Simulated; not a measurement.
Input and output of a self-consistent single point for Al2O3 (R-3c, 10 atoms in the cell) (unnamed code)

Method: PBE0, PAW files made with PBE (plane waves; the unnamed code).

The input file:

Unnamed-code input:
```yaml
# Al2O3
crystal:
  lattice:
    - [2.421495, 1.398051, 4.406622]
    - [-2.421495, 1.398051, 4.406622]
    - [0.000000, -2.796101, 4.406622]
  atoms:
    - { symbol: Al, position: [0.147900, 0.147900, 0.147900] }
    - { symbol: Al, position: [0.852100, 0.852100, 0.852100] }
    - { symbol: Al, position: [0.352100, 0.352100, 0.352100] }
    - { symbol: Al, position: [0.647900, 0.647900, 0.647900] }
    - { symbol: O, position: [0.943860, 0.556140, 0.250000] }
    - { symbol: O, position: [0.056140, 0.443860, 0.750000] }
    - { symbol: O, position: [0.250000, 0.943860, 0.556140] }
    - { symbol: O, position: [0.750000, 0.056140, 0.443860] }
    - { symbol: O, position: [0.556140, 0.250000, 0.943860] }
    - { symbol: O, position: [0.443860, 0.750000, 0.056140] }
basis:
  ecutwfc: 420.0 eV
kpoints:
  mp_grid: { grid: [4, 4, 4] }
hamiltonian:
  xc: pbe0
  pseudopotentials: { paw: { folder: ./paw }, kind: paw }
scf:
  occupations: { method: fixed }
output:
  forces: true
  eigenvalues: true
  stress: true
```

The program printed (abridged):

```
WARN output.stress: scf.convergence.dr2_threshold = 1e-7 eV (the SCF's general default) is looser than the 1e-9 eV advised for a printed stress (1e-10 eV for …
WARN output.stress: scf.exx.energy_threshold = 1e-6 eV is looser than the 1e-7 eV advised for a stress under a hybrid functional (1e-8 eV for each atom of the …
WARN dft: RAYON_NUM_THREADS=1 ignored (pool sized by the plan → 1); use --threads N
Pseudopotentials: kind: paw
Pseudopotential: Al, paw, valence charge 3
Pseudopotential: O, paw, valence charge 6
davidson cushion auto → on  (no smearing: the cushion is to keep the highest requested band from converging to the state above it …
Crystal: 10 atoms, lattice volume = 89.508 Å³
Basis set: ecut = 420 eV, 1737 PW (Γ), exchange–correlation on 72×72×72 points (8 copies of the dense FFT grid, shifted against one another)
Bands: 34, of which v1, the nominal top of the filled ones, is band 24 counted from 1 (23 counted from 0)
Symmetry: 12 space group operations
Space group: R-3c (ITA 167), of the structure as read, at distance tolerance 4.5e-5 Å
k-points: 13 of 64
PAW frozen core: Al, regenerated for the run's functional, and the local potential with it
PAW frozen core: O, regenerated for the run's functional, and the local potential with it
Initial density: superposition of atomic densities (chi_scale 0.1, normalization cell, long waves kept (reshape's long-wave potential 0.00 eV rms))
Initial wavefunctions: pseudopotential atomic-orbital guess
Eigensolver: davidson
Functional: x = pbe(κ = 0.804, μ = 0.2195149727645171), c = pbe(β = 0.06672455060314922), warm-up for x = 0.75 pbe(κ = 0.804, μ = 0.2195149727645171) + 0.25 exact, c = pbe(β = 0.06672455060314922)
   [... inner SCF lines left out ...]
SCF 1 stopped early in 4 iterations: F = -5569.641948 eV  dr2 = 1.98e-3
Functional: x = 0.75 pbe(κ = 0.804, μ = 0.2195149727645171) + 0.25 exact, c = pbe(β = 0.06672455060314922)
Exchange kernel: α = 0.2500, full range, Wigner–Seitz truncation, v(0) = 11089.8008 eV·Å³, q-mesh 4×4×4, nearest image of the exchange supercell L = 19.37 Å, …
SCF 2 stopped early in 5 iterations: F = -5572.064630 eV  dr2 = 2.96e-6
hybrid outer 1: dexx = +2.227e-2 eV, tail = 4.01e-5 eV
Exchange kernel: α = 0.2500, full range, Wigner–Seitz truncation, v(0) = 11089.8008 eV·Å³, q-mesh 4×4×4, nearest image of the exchange supercell L = 19.37 Å, …
SCF 3 converged in 4 iterations: F = -5572.064853 eV  dr2 = 9.79e-9
hybrid outer 2: dexx = +3.749e-7 eV, tail = 3.14e-8 eV, Δε = 1.46e-3 eV (about 5.34e-5 eV left of the loop's levels), ΔF = 2.89e-3 eV/Å (tail 2.99e-4)
hybrid SCF converged: 2 outer / 9 inner (+4 warm-up), last move |dexx| = 3.75e-7 eV, tail = 3.14e-8 eV
Stability not checked (fock_operator)
Free energy (F): -5572.064853 eV
Frozen-core exchange: fock
Harris-Foulkes:  -5572.064853 eV  (|F-HF|=8.46e-9)
Internal energy: -5572.064853 eV  (E = F + TS)
E sigma→0 (E₀):  -5572.064853 eV
Fermi energy:    5.398248 eV
--- Per-component energies (eV) ---
  E_band       = -63.843238
  E_kinetic    = 1138.466927
  E_local      = -2013.405164  (includes V_loc(G=0)·N_el)
  E_nonlocal   = 340.838626
  E_hartree    = 767.037567
  E_xc         = -456.519249
  E_vxc        = -525.025990  (∫ρ·V_xc dr)
  E_exx        = -155.255544  (= α·E_x^exact, valence–valence)
  E_paw        = -2836.489127  (= ΣΔE_a)
  E_vpaw       = -228.280353  (= ΣTr[D̂ρ^β])
  E_aug_tail   = 0.004650  (compensation charges beyond the density's cutoff)
  E_ewald      = -2356.415355
  E_core_change = -0.328185  (= ΣΔE_core)
  E_smearing   = -0.000000  (= −TS)
  E_closure    = 0.000000  (closes the sum)
  Σ components = -5572.064853   (vs F -5572.064853, Δ=0.00e0)
--- Forces (eV/Å), atoms counted from 1 ---
  atom   1  Al    -0.00000000     0.00000000     0.01813889
  atom   2  Al     0.00000000    -0.00000000    -0.01813889
  atom   3  Al    -0.00000000    -0.00000000    -0.01813889
  atom   4  Al     0.00000000     0.00000000     0.01813889
  atom   5  O      0.05850370     0.00000000    -0.00000000
  atom   6  O     -0.05850370     0.00000000     0.00000000
  atom   7  O     -0.02925185     0.05066569    -0.00000000
  atom   8  O      0.02925185    -0.05066569     0.00000000
  atom   9  O     -0.02925185    -0.05066569     0.00000000
  atom  10  O      0.02925185     0.05066569    -0.00000000
  max |Σ_I F_I| component: 1.04e-17 eV/Å
--- Stress (GPa, compression-positive) ---
      -13.400395       0.000000       0.000000
        0.000000     -13.400395       0.000000
        0.000000       0.000000     -12.512851
  P = ⅓ Tr σ = -13.1045 GPa (-131.045 kbar)
  The stress holds the Pulay correction. Without it, at fixed plane waves, as pw.x and ABINIT print it: P = -13.3938 GPa
--- Band table (eV; the first three rows and the last of 13) ---
  k-point 0: bands = ["-15.0837", "-12.8520", "-12.5886", "-12.5886", "-12.2803", "-12.2803", "-1.6707", "-0.6672", "-0.2236", "-0.2236", "0.9032", "1.0260", "1.0260", "2.0426", "2.3480", "3.9924", "3.9924", "4.1206", "4.1206", "4.8583", "4.8583", [...]
  k-point 1: bands = ["-14.7742", "-13.0927", "-12.6568", "-12.6311", "-12.4108", "-12.3123", "-1.3848", "-0.8711", "-0.6248", "0.2336", "0.7332", "1.1636", "2.4467", "2.6798", "3.0326", "3.3063", "3.5764", "3.9267", "4.0347", "4.1015", "4.5941", [...]
  k-point 2: bands = ["-13.9698", "-13.9698", "-12.5972", "-12.5972", "-12.4740", "-12.4740", "-1.1722", "-1.1722", "0.0843", "0.0843", "1.7623", "1.7623", "1.9186", "1.9186", "3.1824", "3.1824", "3.8362", "3.8362", "4.0805", "4.0805", "4.4488", [...]
  k-point 12: bands = ["-14.1153", "-14.1153", "-12.4511", "-12.4511", "-12.4511", "-12.4511", "-0.3327", "-0.3327", "0.9089", "0.9089", "0.9089", "0.9089", "1.2175", "1.2175", "3.0679", "3.0679", "3.3895", "3.3895", "3.3895", "3.3895", "5.0092", [...]
```

The run converged, with 13 iterations in all over 3 SCF loops.

The starting cell comes from a database of computed structures (which also holds hypothetical and non-ambient phases and stackings), without a prior relaxation at this level. Its lattice was rescaled by a random factor within 2.5 % of one. With a pressure of about -13 GPa the cell is away from its equilibrium volume at this level. The unnamed code's pressure includes its estimate of the finite-basis (Pulay) stress.

Cost on one core of a shared machine: roughly 30 s.
